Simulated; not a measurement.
A geometry from early in the relaxation of H on the 1x1 (111) surface of fcc Ag, one in a 2x1 cell, started at the site 'top Ag'.

```yaml
crystal:
  lattice:
    - [5.86677, 0.00000, 0.00000]
    - [-1.46669, 2.54038, 0.00000]
    - [0.00000, 0.00000, 26.50000]
  atoms:
    - { symbol: Ag, position: [0.16667, 0.66667, 0.36572] }
    - { symbol: Ag, position: [0.66667, 0.66667, 0.36572] }
    - { symbol: Ag, position: [0.33333, 0.33333, 0.45551] }
    - { symbol: Ag, position: [0.83333, 0.33333, 0.45551] }
    - { symbol: Ag, position: [0.00000, 0.00000, 0.54449] }
    - { symbol: Ag, position: [0.50000, 0.00000, 0.54449] }
    - { symbol: Ag, position: [0.16667, 0.66667, 0.63428] }
    - { symbol: Ag, position: [0.66667, 0.66667, 0.63428] }
    - { symbol: H, position: [0.16667, 0.66667, 0.70220] }
```

Slab: 9 atoms, 7.1 Å thick at the start under the adsorbate (thin: gaps and levels are the slab's own); k 6x12x1, smearing 0.1 eV, dipole-corrected; one frame; start symmetry kept, larger cells not searched; no spin, no spin-orbit, no U, no dispersion correction.

### Question
Which of the free atoms feel forces over three tenths of the largest in PBE run with an electronic-structure code, and what are they? Held atoms (counted from 1): 1, 2, 3, 4.

### Answer


```
atom  Fx (eV/Å)     Fy     Fz
----  ---------  -----  -----
H9         0.02   0.01  -1.08
Ag7       -0.02  -0.01   0.99
```
